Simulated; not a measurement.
Start from CdS in the wurtzite structure (space group P6_3mc, No. 186).

```
CdS
1.0
    4.19625     0.00000     0.00000
   -2.09812     3.63406     0.00000
    0.00000     0.00000     6.82952
Cd S
2 2
Direct
  0.66667   0.33333   0.49977
  0.33333   0.66667   0.99977
  0.66667   0.33333   0.12323
  0.33333   0.66667   0.62323
```

Cartesian axes are those of the cell as printed.

All numbers come from PBE (PAW, no SOC).

Before the change:

The electron mass is 0.12 mₑ along c, 0.13 mₑ across (at Γ) and the band gap comes out as 1.11 eV.

Modification: a pure shear with ε_xz = ε_zx = 0.0100, atoms relaxed at fixed cell.

Task: Predict the new electron mass.

Result: The electron mass changes from 0.12 mₑ along c, 0.13 mₑ across (at Γ) to 0.12 mₑ along k, 0.13 mₑ across (at Γ).

Task: Estimate the effect on the band gap.

Result: The band gap shrinks by 0.02 eV, from 1.11 eV to 1.09 eV.

The cells carry an imposed strain or load. Masses are band curvatures over ±0.01 Å⁻¹ around the edge. Along k means along the line from Γ to the band edge. Whether these cells are dynamically stable was not tested.
